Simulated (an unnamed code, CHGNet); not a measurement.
**ZrO2 (P4₂/nmc, No. 137; high-temperature phase): c axis length by level of theory**

No measured value is used here.

```json
[
 {"level (code)": "CHGNet-r²SCAN", "value (Å)": "5.225"},
 {"level (code)": "LDA (unnamed code)", "value (Å)": "5.112"},
 {"level (code)": "PBE (unnamed code)", "value (Å)": "5.283"},
 {"level (code)": "rVV10 (unnamed code)", "value (Å)": "…"},
 {"level (code)": "r²SCAN-D4 (unnamed code)", "value (Å)": "…"},
 {"level (code)": "r²SCAN+rVV10 (unnamed code)", "value (Å)": "5.202"},
 {"level (code)": "PBE0 (unnamed code)", "value (Å)": "5.201"}
]
```

### Question
Fill in the missing entries.

### Answer

- rVV10 (unnamed code), value (Å): 5.292
- r²SCAN-D4 (unnamed code), value (Å): 5.211

Cutoffs and k meshes differ between the levels. The unnamed code's density-functional and Hartree–Fock values are scalar-relativistic unless marked +SOC, with PAW data made under PBE.

Machine-learned potentials (CHGNet-r²SCAN) are trained on DFT data: a solid inside that data is no test of them.
